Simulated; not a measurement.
Take BN (space group R3m, No. 160; a cell from a computed database, its experimental status unchecked; layered, stacked along the Cartesian z axis) as the base.

```yaml
crystal:
  lattice:
    - [1.25012, 0.72176, 3.25233]
    - [-1.25012, 0.72176, 3.25233]
    - [0.00000, -1.44351, 3.25233]
  atoms:
    - { symbol: B, position: [0.99970, 0.99970, 0.99970] }
    - { symbol: N, position: [0.33274, 0.33274, 0.33274] }
```

Cartesian axes are those of the cell as printed.

Now apply this change: strain tensor (xx, yy, zz, yz, xz, xy) = (−0.54, +0.82, +0.16, −0.88, −1.34, −0.50) %; the atoms relax in the strained cell.

Levels (PAW): r2SCAN+rVV10 (500 eV, no SOC); HSE06 (420 eV, no spin-orbit coupling).

The geometry is relaxed with r2SCAN+rVV10.

| Property | Value |
|---|---|
| r2SCAN+rVV10 band gap | 4.45 eV |

With HSE06 at the same geometry, the band gap grows by 0.78 eV (4.45 eV → 5.23 eV).

Single points use the geometry relaxed with r2SCAN+rVV10. The hybrid gap comes from the SCF mesh plus the semilocal run's edge points and a few special points and is an upper bound. No phonon test of stability was made.
